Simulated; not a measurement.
## Unnamed-code run on YbCuPb (P6_3/mmc, 6 atoms in the cell): self-consistent single point

Method of the run: PBEsol, PAW files made with PBE (plane waves; the unnamed code).

Input:

Unnamed-code input:
```yaml
# YbCuPb
crystal:
  lattice:
    - [4.82513400, 0.00000000, 0.00000000]
    - [-2.41256700, 4.17868800, 0.00000000]
    - [0.00000000, 0.00000000, 7.34417000]
  atoms:
    - { symbol: Yb, position: [0.00000000, 0.00000000, 0.50000000] }
    - { symbol: Yb, position: [0.00000000, 0.00000000, 0.00000000] }
    - { symbol: Cu, position: [0.66666700, 0.33333300, 0.25000000] }
    - { symbol: Cu, position: [0.33333300, 0.66666700, 0.75000000] }
    - { symbol: Pb, position: [0.66666700, 0.33333300, 0.75000000] }
    - { symbol: Pb, position: [0.33333300, 0.66666700, 0.25000000] }
basis:
  ecutwfc: 420.0
kpoints:
  mp_grid: { grid: [5, 5, 3] }
hamiltonian:
  xc: pbesol
  pseudopotentials: { paw: { folder: ./paw }, kind: paw }
scf:
  occupations: { method: fermi_dirac, width: 0.1 }
output:
  forces: true
  eigenvalues: true
  stress: true
```

Output (repeated stretches shortened):

```
WARN the atoms were moved onto the symmetric positions of the space group found under crystal.symmetry.tolerance 1.0e-5 (fractional …
WARN dft: RAYON_NUM_THREADS=1 ignored (pool sized by the plan → 1); use --threads N
Pseudopotentials: kind: paw
Pseudopotential: Yb, paw, valence charge 24
Pseudopotential: Cu, paw, valence charge 19
Pseudopotential: Pb, paw, valence charge 14
Crystal: 6 atoms, lattice volume = 148.079 Å³
Basis set: ecut = 420 eV, 2905 PW (Γ), exchange–correlation on 72×72×100 points (8 copies of the dense FFT grid, shifted against one another)
Bands: 69, of which v1, the nominal top of the filled ones, is band 57 counted from 1 (56 counted from 0)
Symmetry: 24 space group operations
Space group: P63/mmc (ITA 194), of the structure as read, at distance tolerance 5.3e-5 Å
k-points: 10 of 75
PAW frozen core: Yb, regenerated for the run's functional, and the local potential with it
PAW frozen core: Cu, regenerated for the run's functional, and the local potential with it
PAW frozen core: Pb, regenerated for the run's functional, and the local potential with it
Initial density: superposition of atomic densities (chi_scale 0.1, normalization cell, long waves kept (reshape's long-wave potential 0.00 eV rms))
Initial wavefunctions: pseudopotential atomic-orbital guess
Eigensolver: davidson
Functional: x = pbesol(κ = 0.804, μ = 0.12345679012345678), c = pbesol(β = 0.046)
SCF iter   1: F=—  HF=-64047.464338 eV  |F-HF|=—  |Δ(HF+E_count)|=         —  Δρ=5.78e-2  dr2=3.95e0  ethr=3.10e-3  ⟨swp⟩=6.5  Hψ=3046  notcnv=0  defer=1
all-band conjugate gradients solve this SCF's bands
preconditioner: auto → Kerker (q_TF=auto, 2.612 Å⁻¹)
SCF iter   2: F=—  HF=-64047.011314 eV  |F-HF|=—  |Δ(HF+E_count)|=   4.53e-1  Δρ=2.24e-2  dr2=7.90e-1  ethr=3.10e-3  ⟨swp⟩=3.0  Hψ=1242  notcnv=0  defer=22
SCF iter   3: F=—  HF=-64046.939509 eV  |F-HF|=—  |Δ(HF+E_count)|=   7.18e-2  Δρ=1.22e-2  dr2=2.20e-1  ethr=6.93e-4  ⟨swp⟩=2.3  Hψ=1240  notcnv=0  defer=23
SCF iter   4: F=—  HF=-64046.902146 eV  |F-HF|=—  |Δ(HF+E_count)|=   3.74e-2  Δρ=6.93e-3  dr2=7.24e-2  ethr=1.93e-4  ⟨swp⟩=2.2  Hψ=1281  notcnv=0  defer=23
SCF iter   5: F=—  HF=-64046.901347 eV  |F-HF|=—  |Δ(HF+E_count)|=   7.99e-4  Δρ=2.93e-3  dr2=1.43e-2  ethr=6.35e-5  ⟨swp⟩=1.5  Hψ=748  notcnv=0  defer=23
SCF iter   6: F=—  HF=-64046.900199 eV  |F-HF|=—  |Δ(HF+E_count)|=   1.15e-3  Δρ=1.91e-3  dr2=2.97e-3  ethr=1.25e-5  ⟨swp⟩=2.2  Hψ=1299  notcnv=0  defer=23
SCF iter   7: F=—  HF=-64046.899255 eV  |F-HF|=—  |Δ(HF+E_count)|=   9.43e-4  Δρ=5.09e-4  dr2=4.20e-4  ethr=2.60e-6  ⟨swp⟩=2.0  Hψ=1201  notcnv=0  defer=23
SCF iter   8: F=—  HF=-64046.899241 eV  |F-HF|=—  |Δ(HF+E_count)|=   1.46e-5  Δρ=2.69e-4  dr2=9.09e-5  ethr=3.68e-7  ⟨swp⟩=2.5  Hψ=1272  notcnv=0  defer=23
SCF iter   9: F=—  HF=-64046.899264 eV  |F-HF|=—  |Δ(HF+E_count)|=   2.29e-5  Δρ=8.92e-5  dr2=9.93e-6  ethr=7.97e-8  ⟨swp⟩=2.4  Hψ=1231  notcnv=0  defer=23
SCF iter  10: F=—  HF=-64046.899253 eV  |F-HF|=—  |Δ(HF+E_count)|=   1.03e-5  Δρ=3.50e-5  dr2=3.30e-6  ethr=8.71e-9  ⟨swp⟩=3.1  Hψ=1473  notcnv=0  defer=23
SCF iter  11: F=—  HF=-64046.899245 eV  |F-HF|=—  |Δ(HF+E_count)|=   7.83e-6  Δρ=2.68e-5  dr2=8.58e-7  ethr=2.89e-9  ⟨swp⟩=2.1  Hψ=1192  notcnv=0  defer=23
SCF iter  12: F=—  HF=-64046.899245 eV  |F-HF|=—  |Δ(HF+E_count)|=   1.63e-7  Δρ=6.32e-6  dr2=6.99e-8  ethr=8.77e-11  ⟨swp⟩=13.9  Hψ=4935  notcnv=0
SCF iter  13: F=-64046.899245 eV  HF=-64046.899245 eV  |F-HF|=1.77e-8  |Δ(HF+E_count)|=   1.66e-8  Δρ=2.04e-6  dr2=7.80e-9  ethr=6.13e-11  ⟨swp⟩=5.6  Hψ=2900  notcnv=0
SCF 1 converged in 13 iterations: F = -64046.899245 eV  dr2 = 7.80e-9
SCF converged after 13 iterations
Free energy (F): -64046.899245 eV
Harris-Foulkes:  -64046.899245 eV  (|F-HF|=1.77e-8)
Internal energy: -64046.628229 eV  (E = F + TS)
E sigma→0 (E₀):  -64046.763737 eV
Entropy (-TS):   -0.271017 eV (-45.169 meV/atom)
Fermi energy:    11.900297 eV
--- Per-component energies (eV) ---
  E_band       = -873.095182
  E_kinetic    = 1797.218221
  E_local      = -25685.129530  (includes V_loc(G=0)·N_el)
  E_nonlocal   = 4322.175152
  E_hartree    = 11007.996018
  E_xc         = -858.488365
  E_vxc        = -819.702534  (∫ρ·V_xc dr)
  E_paw        = -38865.106934  (= ΣΔE_a)
  E_vpaw       = -2503.646250  (= ΣTr[D̂ρ^β])
  E_aug_tail   = 0.001970  (compensation charges beyond the density's cutoff)
  E_ewald      = -15768.085942
  E_core_change = 2.791182  (= ΣΔE_core)
  E_smearing   = -0.271017  (= −TS)
  E_closure    = -0.000000  (closes the sum)
  Σ components = -64046.899245   (vs F -64046.899245, Δ=0.00e0)
--- Forces (eV/Å), atoms counted from 1 ---
  atom   1  Yb    -0.00000000     0.00000000     0.00000000
   [... zero for the other atoms too ...]
  max |Σ_I F_I| component: 9.25e-18 eV/Å
--- Stress (GPa, compression-positive) ---
       -6.863992       0.000000       0.000000
       -0.000000      -6.863992       0.000000
        0.000000       0.000000      -5.015616
  P = ⅓ Tr σ = -6.2479 GPa (-62.479 kbar)
  The stress holds the Pulay correction. Without it, at fixed plane waves, as pw.x and ABINIT print it: P = -6.3030 GPa
--- Band table (eV; the first three rows and the last of 10) ---
  k-point 0: bands = ["-100.1886", "-100.1886", "-57.7435", "-57.7435", "-57.7435", "-57.7435", "-57.6747", "-57.6746", "-39.7380", "-39.7317", "-12.1856", "-12.0374", "-12.0374", "-12.0145", "-12.0145", "-11.9764", "-4.5614", "-4.5614", "-4.5566", [...]
  k-point 1: bands = ["-100.1885", "-100.1885", "-57.7435", "-57.7435", "-57.7434", "-57.7434", "-57.6746", "-57.6746", "-39.7364", "-39.7333", "-12.1343", "-12.0317", "-12.0317", "-12.0298", "-12.0202", "-12.0202", "-4.5561", "-4.5555", "-4.5539", [...]
  k-point 2: bands = ["-100.1886", "-100.1886", "-57.7435", "-57.7435", "-57.7435", "-57.7435", "-57.6747", "-57.6746", "-39.7380", "-39.7317", "-12.1837", "-12.0443", "-12.0385", "-12.0194", "-12.0163", "-11.9765", "-4.5582", "-4.5577", "-4.5551", [...]
  k-point 9: bands = ["-100.1886", "-100.1886", "-57.7435", "-57.7435", "-57.7435", "-57.7435", "-57.6747", "-57.6746", "-39.7363", "-39.7331", "-12.1300", "-12.0477", "-12.0397", "-12.0340", "-12.0284", "-12.0281", "-4.5599", "-4.5552", "-4.5520", [...]
```

The run converged in 13 iterations.

The starting cell comes from a database of computed structures (which also holds hypothetical and non-ambient phases and stackings), without a prior relaxation at this level. Its lattice was rescaled by a random factor within 2.5 % of one. Spin-orbit coupling is off. Spin polarisation is off. With a pressure of about -6 GPa the cell is away from its equilibrium volume at this level. The unnamed code's pressure includes its estimate of the finite-basis (Pulay) stress.
